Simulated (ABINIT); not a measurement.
Input and output of a self-consistent single point for NiAl (Pm-3m, 2 atoms in the cell) (ABINIT)

Computed with PBE, PAW (JTH v2.0 PBE PAW) (plane waves; ABINIT).

Input as run:

```
# NiAl, JTH v2.0 PBE PAW
pp_dirpath "./"
pseudos "Al.GGA_PBE-JTH.xml, Ni.GGA_PBE-JTH.xml"
acell 5.4738695097 5.4738695097 5.4738695097
rprim
         1.0000000000    0.0000000000    0.0000000000
         0.0000000000    1.0000000000    0.0000000000
         0.0000000000    0.0000000000    1.0000000000
natom 2
ntypat 2
znucl 13 28
typat 1 2
xcart
         2.7369347549    2.7369347549    2.7369347549
         0.0000000000    0.0000000000    0.0000000000
ecut 60 Ry
pawecutdg 120 Ry
pawxcdev 0
ixc 11
occopt 7
tsmear 0.272 eV
nband 16
kptopt 1
ngkpt 13 13 13
nshiftk 1
shiftk 0 0 0
nstep 100
toldfe 1.0e-09
prtwf 0
prtden 0
enunit 1
```

Output, abridged:

```
 Symmetries : space group Pm -3 m (#221); Bravais cP (primitive cubic)

 -outvars: echo values of preprocessed input variables --------
            acell      5.4738695097E+00  5.4738695097E+00  5.4738695097E+00 Bohr
             ecut      3.00000000E+01 Hartree
           enunit           1
              ixc          11
         kptrlatt       13    0    0      0   13    0      0    0   13
          kptrlen      7.11603036E+01
            natom           2
            nband          16
            ngfft          30      30      30
          ngfftdg          40      40      40
             nkpt          84
            nstep         100
             nsym          48
           ntypat           2
           occopt           7
        pawecutdg      6.00000000E+01 Hartree
         pawxcdev           0
          spgroup         221
           toldfe      1.00000000E-09 Hartree
           tsmear      9.99581651E-03 Hartree
            typat      1  2
           useylm           1
             xred      5.0000000001E-01  5.0000000001E-01  5.0000000001E-01
                       9.1342489128E-12  9.1342489128E-12  9.1342489128E-12
            znucl       13.00000   28.00000

== DATASET  1 ==================================================================

 Exchange-correlation functional for the present dataset will be:
  GGA: Perdew-Burke-Ernzerhof functional - ixc=11
 Citation for XC functional:
  J.P.Perdew, K.Burke, M.Ernzerhof, PRL 77, 3865 (1996)

 Real(R)+Recip(G) space primitive vectors, cartesian coordinates (Bohr,Bohr^-1):
 R(1)=  5.4738695  0.0000000  0.0000000  G(1)=  0.1826861  0.0000000  0.0000000
 R(2)=  0.0000000  5.4738695  0.0000000  G(2)=  0.0000000  0.1826861  0.0000000
 R(3)=  0.0000000  0.0000000  5.4738695  G(3)=  0.0000000  0.0000000  0.1826861
 Unit cell volume ucvol=  1.6401491E+02 bohr^3
 Angles (23,13,12)=  9.00000000E+01  9.00000000E+01  9.00000000E+01 degrees

 Coarse grid specifications (used for wave-functions):

 getcut: wavevector=  0.0000  0.0000  0.0000  ngfft=  30  30  30
         ecut(hartree)=     30.000   => boxcut(ratio)=   2.22280

 Fine grid specifications (used for densities):

 getcut: wavevector=  0.0000  0.0000  0.0000  ngfft=  40  40  40
         ecut(hartree)=     60.000   => boxcut(ratio)=   2.09568

   3.85142653E+02                                ecore*ucvol(ha*bohr**3)

_setup2: Arith. and geom. avg. npw (full set) are    1287.069    1287.056

--- !BeginCycle
solver: {iscf: 17, nstep: 100, nline: 4, wfoptalg: 10, }
tolerances: {toldfe: 1.00E-09, }
...

     iter   Etot(hartree)      deltaE(h)  residm     nres2
 ETOT  1  -170.70890272985    -1.707E+02 6.927E+00 5.447E+00
 ETOT  2  -173.04056380221    -2.332E+00 8.526E-02 1.021E+01
 ETOT  3  -173.02651273527     1.405E-02 2.422E-02 5.627E+00
 ETOT  4  -173.02185394289     4.659E-03 1.174E-02 2.392E+00
 ETOT  5  -173.01393725582     7.917E-03 3.666E-03 1.809E-01
 ETOT  6  -173.01353929082     3.980E-04 2.777E-03 3.435E-02
 ETOT  7  -173.01348024603     5.904E-05 3.510E-04 1.724E-03
 ETOT  8  -173.01347773544     2.511E-06 7.826E-04 1.922E-04
 ETOT  9  -173.01347738289     3.526E-07 1.251E-04 2.505E-05
 ETOT 10  -173.01347730470     7.819E-08 1.673E-04 2.117E-07
 ETOT 11  -173.01347730478    -7.412E-11 8.972E-05 3.221E-08
 ETOT 12  -173.01347730472     5.969E-11 9.925E-05 3.980E-09

 At SCF step   12, etot is converged :
  for the second time, diff in etot=  5.969E-11 < toldfe=  1.000E-09

 Cartesian components of stress tensor (hartree/bohr^3)
  sigma(1 1)=  2.20010951E-04  sigma(3 2)=  0.00000000E+00
  sigma(2 2)=  2.20010951E-04  sigma(3 1)=  0.00000000E+00
  sigma(3 3)=  2.20010951E-04  sigma(2 1)=  0.00000000E+00

 ----iterations are completed or convergence reached----

 reduced coordinates (array xred) for    2 atoms
       0.500000000009      0.500000000009      0.500000000009
       0.000000000009      0.000000000009      0.000000000009
 cartesian forces (eV/Angstrom) at end:
    1     -0.00000000000000    -0.00000000000000    -0.00000000000000
    2     -0.00000000000000    -0.00000000000000    -0.00000000000000
 frms,max,avg= 0.0000000E+00 0.0000000E+00   0.000E+00  0.000E+00  0.000E+00 e/A
 length scales=  5.473869509700  5.473869509700  5.473869509700 bohr
              =  2.896646987329  2.896646987329  2.896646987329 angstroms
 Fermi (or HOMO) energy (eV) =  11.34767   Average Vxc (eV)= -11.76559
 Eigenvalues (   eV  ) for nkpt=  84  k points:
 kpt#   1, nband= 16, wtk=  0.00046, kpt=  0.0000  0.0000  0.0000 (reduced coord)
 -91.97378  -52.37207  -52.37207  -52.37207    0.27131    8.17323    8.17323    9.83113
   9.83113    9.83113   16.74453   16.74453   16.74453   19.40304   19.40304   24.73343
 prteigrs : prtvol=0 or 1, do not print more k-points.

--- !EnergyTerms
comment             : Components of total free energy in Hartree
kinetic             :  3.00102317375056E+01
hartree             :  5.74061576115934E+01
xc                  : -7.81190082380769E+00
Ewald energy        : -9.42138960019357E+01
psp_core            :  2.34821737481199E+00
local_psp           : -1.55529301704313E+02
spherical_terms     : -5.22191632356926E+00
internal            : -1.73012408129714E+02
'-kT*entropy'       : -1.04681592056723E-03
total_energy        : -1.73013454945635E+02
total_energy_eV     : -4.70793553547049E+03
...

-Cartesian components of stress tensor (GPa)         [Pressure= -6.4729E+00 GPa]
- sigma(1 1)=  6.47294455E+00  sigma(3 2)=  0.00000000E+00
- sigma(2 2)=  6.47294455E+00  sigma(3 1)=  0.00000000E+00
- sigma(3 3)=  6.47294455E+00  sigma(2 1)=  0.00000000E+00

 Calculation completed.
```

The run converged in 12 iterations.

The starting cell has typed, rounded lattice constants, without a prior relaxation at this level. Its lattice was rescaled by a random factor within 2.5 % of one. Spin polarisation is off. The printed pressure of about -6 GPa is no measure of the distance from equilibrium: this lattice constant is close to PBE's usual one for NiAl, and the stress was not checked against larger cutoffs or an energy–volume curve.

Cost on one core of a shared machine: roughly 40 s.
